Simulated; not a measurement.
AlCr₂C is taken in the hexagonal space group P6₃/mmc (No. 194), Pearson symbol hP8. Cell: a = b = 2.8116 Å, c = 12.5944 Å, α = β = 90.00°, γ = 120.00°. Al on 2d sees 6 Cr at 2.643 Å and 6 Al at 2.812 Å (anticuboctahedral). Cr on 4f is surrounded by 3 C at 1.940 Å and 3 Al at 2.643 Å and 3 Cr at 2.675 Å. C on 2a is surrounded by 6 Cr at 1.940 Å (octahedral). (Neighbours: up to the widest gap in distance over summed covalent radii, below 1.35, at either atom; cation-cation and far metal-metal contacts left out.)

Cr$_{2}$AlC (P6_3/mmc), PBEsol, DFPT electron-phonon coupling, linearised Boltzmann equation (plane waves, PAW, scalar-relativistic): the phonon-limited resistivity at 300 K is 11.1 μΩ·cm (x, the basal plane), 11.1 μΩ·cm (y, the basal plane), 31.5 μΩ·cm (z, c). Third figures are kept for the arithmetic.

Question: Bound the resistivity of a random, dense polycrystal without boundary scattering, and give the anisotropy.

Answer: Largest over smallest: 2.8. Upper bound, grains in series: (11.1 + 11.1 + 31.5)/3 = 17.9 μΩ·cm. Lower bound, grains side by side: 3/Σ(1/ρ) = 14.2 μΩ·cm. The best single-crystal direction lies 22 % under the lower bound.

A metal at this level (no band gap). Only scattering by harmonic phonons is included (no impurities, grain boundaries, electron-electron scattering or thermal expansion). Spin-orbit coupling is left out. Halving the electron mesh (36x36x8) moves the resistivity by up to 5 % at 300 K, the mean free path by up to 3 %. Smearing 0.20 eV; phonons on a 6x6x1 q mesh, which this run doesn't test.

Computed structure with no diffraction record at hand here (it may be known, metastable or hypothetical): Cr2AlC (P6_3/mmc). Treated as nonmagnetic (a ferromagnetic start lost its moment, other orders weren't tried): Cr2AlC (P6_3/mmc).
